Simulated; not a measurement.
MoSi2 (C11b type), cell Si36Mo18, with the crystal as the starting point, held near 2 GPa [in the run: it stayed crystalline; mean temperature 303 K (target 300 K)]; MD at a mean temperature of 303 K and a mean pressure of 1.9 GPa, 2.5 ps sampled (in preparation the cell's angles were held), k-points: 2x2x2 mesh shifted by half a step, no spin polarisation or spin-orbit coupling.

Prepared at the same level. On the run's last frame a denser k-mesh moved the forces by 0.048 eV/Å rms, the static pressure by 0.12 GPa and the free energy by 3 meV/atom, which is about how far such values are converged. Warnings of the run: stress scf threshold loose, symmetry auto disabled.

Question: What is the computed Si-Mo-Si angle; volume per atom; Mo-Si-Mo angle (PBE)?

Answer: 
| Item | Value |
|---|---|
| Si-Mo-Si angle | mean 100°, spread 36°, most frequent near 62° |
| volume per atom | 13.6 Å³ |
| Mo-Si-Mo angle | mean 102°, spread 22°, most frequent near 118° |
